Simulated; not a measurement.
Cell and atoms of liquid or glassy (it is in mid-quench) carbon (C₁₂₈): The frame is taken from the quench, at a set temperature of 2025 K (mean kinetic temperature of the ramp that ends there 2419 K), run with the CHGNet potential and a short-range wall. The volume is set by the preparation, not predicted. It is a model cell: composition and starting density were chosen by hand, and all elements were melted together. Levels lie close to the Fermi energy in this frame, and no moments were tried. The stretch lasted under a few ps.

```xyz
128
Lattice="10.1682 0.0000 0.0000 0.0000 10.1682 0.0000 0.0000 0.0000 10.1682" Properties=species:S:1:pos:R:3 pbc="T T T"
C      9.0198     6.6368     8.9610
C      0.8145     9.7364    10.0192
C      7.0413     5.5664     2.8611
C      8.5124     3.6994     2.3422
C      4.9814     2.1225     8.9240
C      9.1033     4.8831     7.0612
C      1.7282     1.9128     0.2654
C      1.7375     1.7546     1.7747
C      3.4625     6.5093     6.1679
C      6.6084     4.1443     4.9353
C      4.3435     5.9290     1.5040
C      0.0997     6.5964     4.4728
C      8.6207     5.3043     2.4702
C      9.2611     0.8940     5.0946
C      3.1814     8.8278     5.7404
C      6.3332     4.4188     2.3566
C      4.1325     3.7908     5.8021
C      9.7436     9.4178     2.0917
C      2.1571     3.1729    10.1091
C      3.0766     6.8192     3.2764
C      4.6228     2.1789     1.0626
C      5.6633     9.6536     6.1012
C      5.1874     4.4462     7.8074
C      7.1245     9.6804     3.0299
C      6.6539     4.1428     7.8841
C      4.4870     2.4708     7.7437
C      0.9244     6.6133     2.1952
C      6.7336     0.2709     6.5220
C      4.1984     1.1601     5.3727
C      7.5103     0.0993     7.7045
C      5.0678     0.2787     2.7417
C      4.3375     5.3793     5.5764
C      1.2372     5.9950     7.7139
C      5.4187     3.3330     5.0047
C      1.9232     5.3747     8.8530
C      0.7063     8.3883     7.4080
C      1.0342     0.7981     9.5526
C      2.8431     8.9742     8.1543
C      2.0459     9.0318     6.9248
C      9.5328     3.1596     7.6711
C      0.4235     0.7814     7.0000
C      3.0949     4.2221     0.5294
C      4.2718     3.6704     7.3149
C      4.2384     9.8345     5.6942
C      7.8510     1.2680     4.5503
C      5.1073     7.4121     4.8483
C      8.2067     8.7315     9.9718
C      7.9176     8.8388     3.9525
C      6.4635     5.3763     4.2515
C      0.2797     7.7725     3.5417
C      4.3041     3.6561     1.2772
C      8.7094     6.2337     1.1204
C      9.3562     1.1449     6.4349
C      2.3074     0.9115     2.7395
C      1.1061     0.1127     4.8083
C      0.2534     8.8759     8.6454
C      0.7680     2.7620     2.4860
C      9.3964     2.4897     2.5508
C      8.9037     8.2558     8.6903
C      5.2438     5.9111     4.7794
C      1.7335     3.9485     8.9352
C      6.2899     6.3910     8.7782
C      8.0374     8.8938     7.5589
C      9.1506     5.6210     3.8383
C      1.5151     5.9073     6.3196
C      2.2077     0.7562     4.3001
C      4.8069     8.3589     8.9035
C      0.8049     6.3924     0.5619
C      9.9841    10.0295     4.3263
C      0.6161     6.9660     5.6737
C      3.6104     0.0136     2.3195
C      7.4800     6.8499     0.9561
C      5.6627     9.1454     2.9704
C      5.2721     1.5649     2.2126
C      0.7583     3.0230     8.3328
C      4.4001     6.9940     2.5464
C      3.6714     9.4576     9.1088
C      2.6231     5.5956     3.3440
C      7.1164     7.8508    10.0913
C      1.2198     4.5458     5.8492
C      6.5091     2.8818     8.7629
C      2.2275     6.0629    10.0055
C      7.2050     3.3832     2.4821
C      0.7912     9.1758     1.1075
C      4.4871     1.3987    10.0432
C      1.0440     1.5429     8.2531
C      9.9522     6.1093     7.7874
C     10.0348     8.0479     6.2984
C      6.6650     2.0210     2.6467
C      7.7583     0.7545     9.1825
C      7.4890     8.6180     5.3311
C      1.2879     0.0363     6.3032
C      6.7398     1.5330     5.5595
C      8.8525     1.2241     2.2876
C      7.5977     2.2207     9.0603
C      1.3670     5.4030     2.7351
C      9.8714     4.4773     5.8922
C      1.9377     4.2679     4.4438
C      6.1040     8.2107     5.5415
C      4.9357     4.6720     1.8597
C      7.7632     2.6612     5.9468
C      8.4089     0.0417     0.0377
C      9.3511     8.9395     3.4454
C      8.7096     2.3516     6.9691
C      3.2433     9.4170     1.3328
C      7.6938     1.1003     3.2886
C      5.3637     2.0513     5.5038
C      2.9762     3.2669     5.0487
C      2.0340     8.6641     1.6925
C      0.9700     4.0321     2.9465
C      6.7179     6.8314     2.1297
C      1.7506     7.8132     2.8151
C      4.9482     5.7984     8.1741
C      9.0467     0.2441     1.3190
C      7.6314     5.9698     8.6515
C      7.9024     3.7204     4.9164
C      9.7779     6.3187     0.1280
C      3.1132     1.7409     4.8367
C      7.7318     4.8914     7.6554
C      3.6838     7.5596     5.0341
C      3.9617     7.9001     7.9829
C      3.9686     0.0185     0.0054
C      4.3078     6.7507     7.3442
C      5.6529     7.6532     2.3682
C      9.1468     4.4598     4.5704
C      8.5735     8.4232     6.2717
C      3.1063     5.5988     0.6518
C      6.0260     7.7088     9.2138
```

Method: PBE-D3(BJ), scalar-relativistic without spin-orbit coupling (plane waves to 420 eV, PAW). Sampling: one k-point at (1/4, 1/4, 1/4); Fermi-Dirac width 0.1 eV; no spin polarisation. One k-point is coarse where levels lie close to the Fermi energy, as here: forces can move by some tenths of an eV/Å on a denser mesh.

What static pressure (without the ions' kinetic part) does the frame have on this sampling and cutoff?

0.88 GPa

Which atoms bear the largest forces, and how large is the r.m.s. force component?

C106 (11.25 eV/Å along [-0.35, -0.22, -0.91]), C23 (10.48 eV/Å along [0.48, 0.84, 0.25]), C20 (10.13 eV/Å along [0.27, 0.94, 0.20]), C82 (9.73 eV/Å along [-0.83, 0.56, -0.03]), C25 (9.37 eV/Å along [-0.69, -0.71, 0.14]), C78 (9.21 eV/Å along [-0.53, -0.80, 0.30]), C45 (9.13 eV/Å along [0.38, -0.01, 0.93]), C117 (8.56 eV/Å along [-0.99, 0.02, -0.10]). The r.m.s. component is 2.93 eV/Å.
